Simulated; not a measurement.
# Energy from pressure between two volumes: ZnS (R3m, 2 atoms in the cell)

```
ZnS
1.0
    0.00000     2.71853     2.71853
    2.71853     0.00000     2.71853
    2.71853     2.71853     0.00000
Zn S
1 1
Direct
  0.00531   0.00531   0.00531
  0.25000   0.25000   0.25000
```

Level of theory: PBE (plane waves, PAW).

Settings: basis.ecutwfc = 1010 eV; kpoints.mp_grid.grid = 8 8 8; hamiltonian.xc = pbe; hamiltonian.pseudopotentials = {kind: paw} (the program's default PAW files); scf.occupations.method = fermi_dirac; scf.occupations.width = 0.02 eV. This cutoff ends a ladder whose last two steps agree within 1 meV/atom.

The second cell is the first with its lattice scaled by 0.98, at the same fractional positions.

The starting cell has typed, rounded lattice constants, without a prior relaxation at this level. Its lattice was rescaled by up to half a per cent. One atom was moved a little off its site on purpose. The program's pressure includes its estimate of the finite-basis (Pulay) stress.

| cell | volume (Å³/atom) | pressure (GPa) | F less the first cell's (meV/atom) |
|---|---|---|---|
| first | 20.0909 | 0.33 | 0.00 |
| second | 18.9094 | 5.24 | ? |

### Question
Estimate the energy of the second cell from the pressures, and the bulk modulus between the two volumes.

### Answer
With P = −dF/dV, the trapezoid gives ΔF ≈ −(P₁ + P₂)/2 · ΔV = −(2.785 GPa) · (-1.1815 Å³) = 20.54 meV/atom (1 eV/Å³ = 160.22 GPa). The modulus at fixed fractional positions is B = −ΔP/Δln V = 81 GPa, a mean over the interval; zero pressure lies outside it, so this is not the modulus at equilibrium. P(V) is curved, so the trapezoid lies high by about |ΔV|³·B·(1 + B′)/(12·V̄²) = 0.91 meV/atom for an assumed B′ = 4, which leaves 19.63 meV/atom. The runs gave 19.55 meV/atom, a miss of 0.08 meV/atom. Cases were kept where this miss is small, so the page shows the method and is no test of it.

Left out of this page: 15 runs of the series outside the window shown, repeating another row's setting, or not comparable.

Keys are those of the program.
